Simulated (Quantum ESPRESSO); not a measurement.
**Quantum ESPRESSO run on CaGe2Au2 (I4mm, 5 atoms in the cell): self-consistent single point**

Method of the run: LDA (PZ), PSlibrary ultrasoft (LDA) pseudopotentials (plane waves; Quantum ESPRESSO).

This input was run:

```fortran
&CONTROL
    calculation = 'scf',
    prefix = 'ca(geau)2',
    outdir = './work',
    pseudo_dir = './',
    tprnfor = .true.,
    tstress = .true.,
/
&SYSTEM
    ibrav = 0,
    nat = 5,
    ntyp = 3,
    ecutwfc = 50,
    ecutrho = 450,
    occupations = 'smearing',
    smearing = 'gauss',
    degauss = 0.0073499,
/
&ELECTRONS
    conv_thr = 1.0d-10,
    mixing_beta = 0.7,
/
ATOMIC_SPECIES
Ca    40.0780  Ca.pz-spn-rrkjus_psl.1.0.0.UPF
Ge    72.6300  Ge.pz-n-rrkjus_psl.1.0.0.UPF
Au   196.9666  Au.pz-n-rrkjus_psl.1.0.0.UPF
ATOMIC_POSITIONS {angstrom}
Ca    0.0000000000    0.0000000000    0.0499950534
Ge    0.0000000000    0.0000000000    3.9095517097
Ge    0.0000000000    0.0000000000    6.3353362903
Au    0.0000000000    2.2184770000    2.5612220000
Au    2.2184770000    0.0000000000    2.5612220000
K_POINTS {automatic}
5 5 5  0 0 0
CELL_PARAMETERS {angstrom}
  -2.2184770000     2.2184770000     5.1224440000
   2.2184770000    -2.2184770000     5.1224440000
   2.2184770000     2.2184770000    -5.1224440000
```

The program printed (abridged):

```
     file Ca.pz-spn-rrkjus_psl.1.0.0.UPF: wavefunction(s)  3S renormalized
     Message from routine setup:
     using ibrav=0 with symmetry is DISCOURAGED, use correct ibrav instead
     G-vector sticks info
     --------------------
     sticks:   dense  smooth     PW     G-vecs:    dense   smooth      PW
     Sum        4117    1825    537               109793    32427    5207

     bravais-lattice index     =            0
     lattice parameter (alat)  =      11.3514  a.u.
     unit-cell volume          =     680.5244 (a.u.)^3
     number of atoms/cell      =            5
     number of atomic types    =            3
     number of electrons       =        40.00
     number of Kohn-Sham states=           24
     kinetic-energy cutoff     =      50.0000  Ry
     charge density cutoff     =     450.0000  Ry
     scf convergence threshold =      1.0E-10
     mixing beta               =       0.7000
     number of iterations used =            8  plain     mixing
     Exchange-correlation= LDA
                           (   1   1   0   0   0   0   0)

     crystal axes: (cart. coord. in units of alat)
               a(1) = (  -0.369322   0.369322   0.852762 )
               a(2) = (   0.369322  -0.369322   0.852762 )
               a(3) = (   0.369322   0.369322  -0.852762 )

     reciprocal axes: (cart. coord. in units 2 pi/alat)
               b(1) = (  0.000000  1.353832  0.586330 )
               b(2) = (  1.353832  0.000000  0.586330 )
               b(3) = (  1.353832  1.353832  0.000000 )

     ./Ca.pz-spn-rrkjus_psl.1.0.0.UPF
     Pseudo is Ultrasoft + core correction, Zval = 10.0
     Using radial grid of 1169 points,  6 beta functions with:
     Q(r) pseudized with 0 coefficients

     ./Ge.pz-n-rrkjus_psl.1.0.0.UPF
     Pseudo is Ultrasoft + core correction, Zval =  4.0
     Using radial grid of 1207 points,  4 beta functions with:
     Q(r) pseudized with 0 coefficients

     ./Au.pz-n-rrkjus_psl.1.0.0.UPF
     Pseudo is Ultrasoft + core correction, Zval = 11.0
     Using radial grid of 1279 points,  6 beta functions with:
     Q(r) pseudized with 0 coefficients

     atomic species   valence    mass     pseudopotential
     Ca               10.00    40.07800     Ca( 1.00)
     Ge                4.00    72.63000     Ge( 1.00)
     Au               11.00   196.96660     Au( 1.00)

      8 Sym. Ops. (no inversion) found

   Cartesian axes

     site n.     atom                  positions (alat units)
         1        Ca     tau(   1) = (   0.0000000   0.0000000   0.0083230  )
         2        Ge     tau(   2) = (   0.0000000   0.0000000   0.6508447  )
         3        Ge     tau(   3) = (   0.0000000   0.0000000   1.0546785  )
         4        Au     tau(   4) = (   0.0000000   0.3693221   0.4263808  )
         5        Au     tau(   5) = (   0.3693221   0.0000000   0.4263808  )

     number of k points=    18  Gaussian smearing, width (Ry)=  0.0073
                       cart. coord. in units 2pi/alat
        k(    1) = (   0.0000000   0.0000000   0.0000000), wk =   0.0160000
        k(    2) = (   0.2707663   0.2707663   0.0000000), wk =   0.0640000
        k(    3) = (   0.5415327   0.5415327   0.0000000), wk =   0.0640000
   [... 15 lines left out ...]

     Dense  grid:   109793 G-vectors     FFT dimensions: (  80,  80,  80)

     Smooth grid:    32427 G-vectors     FFT dimensions: (  54,  54,  54)

     Initial potential from superposition of free atoms

     starting charge      39.9944, renormalised to      40.0000

     Self-consistent Calculation

     iteration #  1     ecut=    50.00 Ry     beta= 0.70
     Davidson diagonalization with overlap
     ethr =  1.00E-02,  avg # of iterations =  4.3

     Threshold (ethr) on eigenvalues was too large:
     Diagonalizing with lowered threshold

     Davidson diagonalization with overlap
     ethr =  8.72E-04,  avg # of iterations =  7.5

     total energy              =    -269.05903440 Ry
     estimated scf accuracy    <       0.48127547 Ry

     iteration #  2     ecut=    50.00 Ry     beta= 0.70
     Davidson diagonalization with overlap
     ethr =  1.20E-03,  avg # of iterations =  3.6

     total energy              =    -269.20584146 Ry
     estimated scf accuracy    <       0.73840920 Ry

     iteration #  3     ecut=    50.00 Ry     beta= 0.70
     Davidson diagonalization with overlap
     ethr =  1.20E-03,  avg # of iterations =  2.7

     total energy              =    -269.30968988 Ry
     estimated scf accuracy    <       0.02343469 Ry

   [... 8 blocks of this kind left out ...]

     iteration # 12     ecut=    50.00 Ry     beta= 0.70
     Davidson diagonalization with overlap
     ethr =  7.43E-12,  avg # of iterations = 11.4

     total energy              =    -269.33117598 Ry
     estimated scf accuracy    <          2.6E-09 Ry

     iteration # 13     ecut=    50.00 Ry     beta= 0.70
     Davidson diagonalization with overlap
     ethr =  6.57E-12,  avg # of iterations =  2.0

     End of self-consistent calculation

          k = 0.0000 0.0000 0.0000 (  4093 PWs)   bands (ev):

   -30.5396 -11.7935 -11.7874 -11.7874  -1.3327   1.4887   3.5398   4.3061
     4.3647   4.3647   5.7168   5.7168   5.9975   6.1331   6.3386   6.6949
     7.2147   8.9111   8.9111  10.9818  11.2499  11.2499  11.3105  12.4270

          k = 0.2708 0.2708 0.0000 (  4057 PWs)   bands (ev):

   -30.5389 -11.7968 -11.7946 -11.7920  -0.8778   1.6287   3.6226   4.3239
     4.7058   4.7241   5.0105   5.3435   5.8539   5.9952   6.0367   6.5034
     6.9533   8.2107   8.5935   9.3585  10.0550  13.1672  13.3643  13.5791

   [... 16 blocks of this kind left out ...]

     the Fermi energy is    10.3032 ev

!    total energy              =    -269.33117599 Ry
     estimated scf accuracy    <          3.8E-12 Ry
     smearing contrib. (-TS)   =      -0.00065711 Ry
     internal energy E=F+TS    =    -269.33051887 Ry

     The total energy is F=E-TS. E is the sum of the following terms:
     one-electron contribution =     -33.97003515 Ry
     hartree contribution      =      45.52046619 Ry
     xc contribution           =     -88.68626714 Ry
     ewald contribution        =    -192.19468278 Ry

     convergence has been achieved in  13 iterations

     Forces acting on atoms (cartesian axes, Ry/au):

     atom    1 type  1   force =     0.00000000   -0.00000000   -0.00386166
     atom    2 type  2   force =     0.00000000    0.00000000   -0.00502134
     atom    3 type  2   force =    -0.00000000    0.00000000    0.00596316
     atom    4 type  3   force =     0.00000000    0.00000000    0.00145993
     atom    5 type  3   force =     0.00000000   -0.00000000    0.00145993

     Total force =     0.008941     Total SCF correction =     0.000004

          total   stress  (Ry/bohr**3)                   (kbar)     P=      -29.28
  -0.00017328   0.00000000   0.00000000          -25.49        0.00        0.00
   0.00000000  -0.00017328   0.00000000            0.00      -25.49        0.00
   0.00000000   0.00000000  -0.00025058            0.00        0.00      -36.86

   JOB DONE.
```

The run converged in 13 iterations.

The starting cell comes from a database of computed structures (which also holds hypothetical and non-ambient phases and stackings), without a prior relaxation at this level. Its lattice was rescaled by up to half a per cent. One atom was moved a little off its site on purpose.

Cost on one core of a shared machine: roughly 2 min.
